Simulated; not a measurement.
# Pressure series in Ni2P

The reference is Ni2P (space group P-62m, No. 189; non-magnetic).

Space group P-62m (No. 189); a = b = 5.8048 Å, c = 3.3184 Å, α = β = 90.00°, γ = 120.00°

```
atom  site  symmetry       x       y       z
----  ----  --------  ------  ------  ------
Ni      3g       m2m  0.3997  0.3997  0.5000
Ni      3f       m2m  0.0000  0.2594  0.0000
P       2c      -6..  0.3333  0.6667  0.0000
P       1b      -62m  0.0000  0.0000  0.5000
```

Cell and atoms are relaxed at each pressure.

Level of theory: DFT with PBEsol, PAW potentials and a 420 eV plane-wave cutoff, scalar-relativistic without spin-orbit coupling.

```json
[
 {"P (GPa)": "-2.00", "V (Å³/atom)": "10.861"},
 {"P (GPa)": "-1.00", "V (Å³/atom)": "10.809"},
 {"P (GPa)": "0.30", "V (Å³/atom)": "10.745"},
 {"P (GPa)": "0.70", "V (Å³/atom)": "10.726"},
 {"P (GPa)": "1.51", "V (Å³/atom)": "10.687"},
 {"P (GPa)": "2.99", "V (Å³/atom)": "10.618"},
 {"P (GPa)": "5.01", "V (Å³/atom)": "10.529"},
 {"P (GPa)": "7.51", "V (Å³/atom)": "10.423"},
 {"P (GPa)": "10.01", "V (Å³/atom)": "10.324"}
]
```

Question: Fit a third-order Birch–Murnaghan equation of state.

Answer: Least squares on P(V) = (3B₀/2)[(V₀/V)^(7/3) − (V₀/V)^(5/3)]·[1 + (3/4)(B₀′ − 4)((V₀/V)^(2/3) − 1)] gives V₀ = 10.76 Å³/atom, B₀ = 219 GPa and B₀′ = 4.9.

Load acts through the strain it causes; cell and atoms are relaxed under it. Whether these cells are dynamically stable was not tested. Competing high-pressure phases were not computed. Starting moments died away, wholly or in part, for the base; another magnetic solution may exist. All final runs are without spin polarisation. An odd electron count without spin: Ni2P.
